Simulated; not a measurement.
A computed series for ZnS: thickness series

Start from ZnS in the zinc blende structure (space group F-43m, No. 216; a = 5.4435 Å). Axes: x, y, z lie along the cube axes.

Free-standing slabs (2 atom(s) a layer) normal to [110] with 15 Å of vacuum; in-plane cell held at bulk.

Calculations: DFT with PBE, PAW potentials and a 420 eV plane-wave cutoff, scalar-relativistic without spin-orbit coupling, earlier PAW set.

Notes on the quantities. excess energy per area of both faces: slab less bulk energy over the cell's area: twice a surface energy; layer's space group: with vacuum.

```csv
variant,band gap,shortest interatomic distance,excess energy per area of both faces,layer's space group,gap character
base,2.01 eV,2.357 Å,–,–,–
1 layer,2.35 eV,2.121 Å,–,Pmm2 (No. 25),"indirect, U → Γ"
2 layers,2.81 eV,2.264 Å,0.63 J/m²,Pmn2_1 (No. 31),direct at Γ
3 layers,2.42 eV,2.273 Å,0.90 J/m²,Pmm2 (No. 25),direct at Γ
4 layers,2.42 eV,2.278 Å,0.82 J/m²,Pmn2_1 (No. 31),direct at Γ
5 layers,2.34 eV,2.273 Å,0.84 J/m²,Pmm2 (No. 25),direct at Γ
6 layers,2.29 eV,2.275 Å,0.83 J/m²,Pmn2_1 (No. 31),direct at Γ
7 layers,2.25 eV,2.274 Å,0.83 J/m²,Pmm2 (No. 25),direct at Γ
```

Slab and bulk use different k-meshes, which limits the precision of the excess energy. Stability against distortions was not tested. k-point labels follow each cell's own Brillouin zone.
